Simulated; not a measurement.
A set of cells, compared by their density of states at the Fermi level.

Cell A: Cu (fcc, Fm-3m), 1 atom in the cell; spin state with r2SCAN: run without spin, k-point mesh 28×28×28 on the run's own vectors.
```
Cu
1.0
    0.00000     1.78835     1.78835
    1.78835     0.00000     1.78835
    1.78835     1.78835     0.00000
Cu
1
Direct
  0.00000   0.00000   0.00000
```

Cell B: ZnCu (CsCl type, Pm-3m), 2 atoms in the cell; spin state with r2SCAN: run without spin, k-point mesh 16×16×16 on the run's own vectors.
```xyz
2
Lattice="2.9191 0.0000 0.0000 0.0000 2.9191 0.0000 0.0000 0.0000 2.9191" Properties=species:S:1:pos:R:3 pbc="T T T"
Zn     1.4595     1.4595     1.4595
Cu     0.0000     0.0000     0.0000
```

Cell C: Zn4Cu (P2₁/m), 20 atoms in the cell; this is a structure built by hand that this text hasn't matched to a measured one; spin state with r2SCAN: run without spin, k-point mesh 11×9×4 on the run's own vectors.
```yaml
crystal:
  lattice:
    - [0.00000, -4.22614, 0.00000]
    - [-5.41677, 0.00000, -0.01370]
    - [1.32454, 0.00000, -11.63731]
  atoms:
    - { symbol: Cu, position: [0.25000, 0.41746, 0.16696] }
    - { symbol: Zn, position: [0.75000, 0.67489, 0.23464] }
    - { symbol: Zn, position: [0.25000, 0.91632, 0.16927] }
    - { symbol: Zn, position: [0.75000, 0.19099, 0.23370] }
    - { symbol: Zn, position: [0.25000, 0.22876, 0.36964] }
    - { symbol: Cu, position: [0.75000, 0.48291, 0.43390] }
    - { symbol: Zn, position: [0.25000, 0.70695, 0.37025] }
    - { symbol: Zn, position: [0.75000, 0.98294, 0.43263] }
    - { symbol: Zn, position: [0.25000, 0.01706, 0.56737] }
    - { symbol: Zn, position: [0.75000, 0.29305, 0.62975] }
    - { symbol: Cu, position: [0.25000, 0.51709, 0.56610] }
    - { symbol: Zn, position: [0.75000, 0.77124, 0.63036] }
    - { symbol: Zn, position: [0.25000, 0.80901, 0.76630] }
    - { symbol: Zn, position: [0.75000, 0.08368, 0.83073] }
    - { symbol: Zn, position: [0.25000, 0.32511, 0.76536] }
    - { symbol: Cu, position: [0.75000, 0.58254, 0.83304] }
    - { symbol: Zn, position: [0.25000, 0.61406, 0.96633] }
    - { symbol: Zn, position: [0.75000, 0.87929, 0.03040] }
    - { symbol: Zn, position: [0.25000, 0.12071, 0.96960] }
    - { symbol: Zn, position: [0.75000, 0.38594, 0.03367] }
```

Cell D: Zn (hcp, P6₃/mmc), 2 atoms in the cell, k-point mesh 30×30×12 on the run's own vectors.
```
CELL_PARAMETERS angstrom
      2.60995     0.00000     0.00000
     -1.30497     2.26028     0.00000
      0.00000     0.00000     4.89451
ATOMIC_POSITIONS crystal
  Zn 0.33333 0.66667 0.25000
  Zn 0.66667 0.33333 0.75000
```

Plane-wave PAW calculations with the program, its default PAW set, cutoff 500 eV. The structures are at rest with r2SCAN. Neutral cells; Fermi-Dirac smearing of at most 0.10 eV in the solids, energies taken to zero width. Larger cells are relaxed on a coarser mesh till forces fall under 0.03 eV/Å, which some starts already meet. Cells are local rest points, mostly with their start's symmetry. A dispersion term ran beside these levels; it doesn't touch the electrons. Both spins, broadened by a Gaussian of 0.2 eV on the run's mesh.

What does r2SCAN give for the density of states at the Fermi level of each cell (states/eV per atom)?


```csv
system,r2SCAN
A,0.27
B,0.24
C,0.20
D,0.17
```

With r2SCAN the value is lowest for D and highest for A.
